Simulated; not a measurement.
Starting geometry of a relaxation of a model of amorphous Si36O74 on silicon (001), as a machine-learned potential (CHGNet) left it. It is a model cell: composition and starting density were chosen by hand.

```xyz
174
Lattice="10.9397 0.0000 0.0000 0.0000 10.9397 0.0000 0.0000 0.0000 25.5653" Properties=species:S:1:pos:R:3 pbc="T T T"
Si     0.3074    10.8122     0.5493
Si     2.3773     3.2329     0.5136
Si     0.7087     4.9773     0.4531
Si     2.3584     8.3617     0.1650
Si     5.6831    10.9164     0.4815
Si     8.0942     3.1330     0.3835
Si     5.7689     5.3760     0.4366
Si     7.9983     8.7084     0.1867
Si     1.4812     1.4574     1.7622
Si     4.1668     4.1857     1.6951
Si     1.4546     6.8384     1.6829
Si     4.1221     9.5751     1.6316
Si     6.9610     1.4994     1.7165
Si     9.7542     4.1940     1.6499
Si     6.9574     6.9984     1.6200
Si     9.6017     9.6285     1.6853
Si     0.0603     2.7907     3.0877
Si     2.8469     0.0316     3.0384
Si     0.0534     8.2204     3.0071
Si     2.8300     5.5309     3.0768
Si     5.5310     2.7962     3.0569
Si     8.3028     0.1020     3.0574
Si     5.5175     8.2356     3.0136
Si     8.3437     5.5811     2.9938
Si     1.4561     4.1421     4.4401
Si     4.1996     1.3998     4.4028
Si     1.4395     9.5928     4.3734
Si     4.2049     6.8669     4.4205
Si     6.9481     4.1682     4.3795
Si     9.6570     1.4295     4.4539
Si     6.9134     9.6286     4.3649
Si     9.6694     6.8889     4.4015
Si     0.1032     0.0283     5.7567
Si     2.8284     2.7422     5.7695
Si     0.0900     5.5196     5.7790
Si     2.7874     8.2111     5.7349
Si     5.5741     0.0436     5.7486
Si     8.2958     2.8238     5.8011
Si     5.5645     5.4663     5.7717
Si     8.2856     8.2615     5.7257
Si     1.5176     1.3430     7.1362
Si     4.1542     4.0777     7.1719
Si     1.4491     6.8615     7.1543
Si     4.1708     9.5692     7.0513
Si     6.9175     1.4431     7.1426
Si     9.7081     4.1713     7.1728
Si     6.9945     6.8305     7.0828
Si     9.6495     9.6145     7.0935
Si     0.1529     2.7302     8.4530
Si     2.9472    10.9346     8.4996
Si     0.1259     8.3239     8.4605
Si     2.6639     5.3258     8.5172
Si     5.4879     2.7393     8.5722
Si     8.2639    10.9333     8.4578
Si     5.4149     8.0267     8.2787
Si     8.4207     5.6175     8.4926
Si     1.3646     3.9613    10.0102
Si     4.7432     0.8777     9.7179
Si     1.5363     9.6385     9.8173
Si     4.2609     6.5309     9.6653
Si     5.7543     3.9407    10.6059
Si     9.6489     1.3775     9.6667
Si     6.5959    10.3590    10.0255
Si     9.6936     7.0897     9.8667
Si     5.2496     5.1057    17.9735
Si     7.2883     7.5572    14.7561
Si     4.4305     6.8043    14.7322
Si     2.7179    10.5558    18.4983
Si    10.8849     6.1872    18.2838
Si     5.0487     9.4487    19.8590
Si     8.9812     8.9616    22.7777
Si    10.7317     1.3111    14.8325
Si     8.3960     2.8338    13.9786
Si     4.5030     0.0025    13.0278
Si     2.2699     2.0228    22.6603
Si     2.5683     5.6840    16.6900
Si     4.4647     0.5477    16.0461
Si     6.3908     4.4103    20.8496
Si     8.9513     8.2624    17.2862
Si    10.7986     4.9321    11.5885
Si    10.7685    10.7098    12.1674
Si     0.2326    10.0052    16.8296
Si     7.9986     3.3812    11.2546
Si     4.6148     4.8822    23.3059
Si     3.3278     2.7335    12.1933
Si     8.2878     8.9281    12.0407
Si     3.1820     8.1710    12.2059
Si    10.6967     0.5616    23.2646
Si     9.2832     3.1807    22.9943
Si     0.1421     7.6610    21.1557
Si     6.9073     0.1249    21.6029
Si     5.0421     1.6953    23.4559
Si     9.9996     3.2830    18.9678
Si     1.3725     4.0079    14.2208
Si     6.4893     4.7553    15.3219
Si     8.0615     1.9487    19.3286
Si     6.3544     7.8598    18.7181
Si     1.8408     6.2663    23.4806
Si     1.2930     1.7410    19.9242
Si     6.6334     0.9958    16.6489
O      2.7501     3.5202    13.5223
O      7.9607     7.7726    18.5046
O     10.1384     0.9156    11.2168
O      7.2524    10.1092    11.5888
O      5.7084     7.9575    20.2592
O      6.9169     1.5188    18.1799
O      8.6879     8.3430    24.2435
O      6.3188     4.4748    16.9162
O      8.6647     2.7135    24.4603
O      3.7171     4.8194    17.4723
O      2.2815     2.8714    10.9709
O      1.0688     6.6723    22.0951
O      2.6005     1.0910    19.1735
O      5.1199     5.8385    24.5179
O      0.6412     2.7645    18.8298
O      8.5946     7.9719    10.7831
O      0.3451     0.4315    13.5767
O      0.5095     2.7609    14.7883
O      5.5173    10.5983    20.8755
O      7.6431     9.7414    22.2166
O     10.4872     0.7006    24.8666
O      3.7694     1.3380    22.4935
O      9.1008     1.5409    14.7265
O      5.6895     7.8147    15.0026
O      0.7037     5.5268    24.4009
O     10.1034     7.1155    17.1751
O      9.6565     9.6087    12.6318
O      7.8568     2.3175    12.5234
O      6.4389     1.2224    22.7224
O      1.2250     9.9921    18.1493
O     10.7356     6.4678    11.0744
O      3.4131     1.1531    12.6162
O      1.9174     2.6279    21.1567
O     10.8025     6.7846    19.7808
O      6.7888     9.8344    25.4010
O      6.1406     8.8539     9.5626
O      9.1962     4.4628    11.6652
O      5.3740     5.2086    21.9044
O      5.5551     6.7185    17.8918
O      4.0983     9.5229    12.3025
O      3.4520     7.4506    10.7859
O      9.6758     9.6982    17.5189
O      6.9360     4.2656     0.0746
O      3.3317     6.9272    15.9411
O      3.4473     9.5410    19.5808
O      5.4643     4.5102    19.4432
O      4.7950     3.3677    11.8614
O      8.4999     2.5351     9.9863
O      8.1336     8.3519    15.8846
O      0.4804     4.8580    13.1435
O     10.2051    10.0431    22.7581
O     10.1262     4.7585    18.2264
O      3.5631    10.6249    17.1224
O      0.1537     0.6098    16.2576
O      3.0107     5.1657    23.0668
O      5.8261     9.3962    18.3584
O      1.5079     6.1615    17.8120
O      7.8971     0.8151    20.5273
O      1.3359     0.6788    22.8647
O      9.5314     7.7690    21.7921
O      2.5348     7.5302    24.2541
O      1.0869    10.0212    11.3980
O      7.7041     8.0252    13.2789
O      3.7419     7.0886    13.3130
O      5.0503     5.2709    14.7183
O      4.2359    10.6608    14.6352
O      7.0159     3.3462    14.7207
O      4.9284     0.8867    24.8452
O      4.9722     3.3165    23.6810
O      5.3940     5.5351    10.4401
O      7.5738     5.9505    14.9941
O      9.8611     1.7064    22.4541
O      1.3511     9.6586    25.4210
O      1.7679     4.8639    15.5426
```

Computed with PBE, scalar-relativistic without spin-orbit coupling (plane waves to 420 eV, PAW). Sampling: the zone centre alone; Fermi-Dirac width 0.05 eV; no spin polarisation. The cell may change along c alone.

Neighbours within Si-Si 2.60 Å, Si-O 2.12 Å, O-O 1.58 Å count as bonded. Two cations that share two anions don't count as bonded, nor two that share one unless they lie closer than Si-Si 2.38 Å.

What does the relaxation do?

The energy falls by 55 meV/atom in 61 steps, and the largest force component goes from 1.76 to 0.025 eV/Å. Self-consistency was reached. The volume changes by -2.9 %, to 2972.0 Å³ (the energy change holds a step of up to some meV/atom where a fresh plane-wave basis is taken at the new cell). Stress components of up to 1.6 GPa stay. Mean coordination at one set of cut-offs (metal atoms count anions alone where O, N, F or Cl are present; crystal and film together): Si 3.80 to 3.92, O 2.00 to 2.05. A later run seeded with moments lost them.

Which 6 atoms move most, and how (Å, apart from the cell's own change and a common shift)?


```csv
atom,dx,dy,dz
Si100,1.69,-0.36,0.26
O106,1.49,0.23,0.00
Si93,-0.31,0.97,0.79
O115,-0.26,0.74,1.03
Si99,0.34,0.95,0.38
O130,-0.21,1.04,-0.15
```
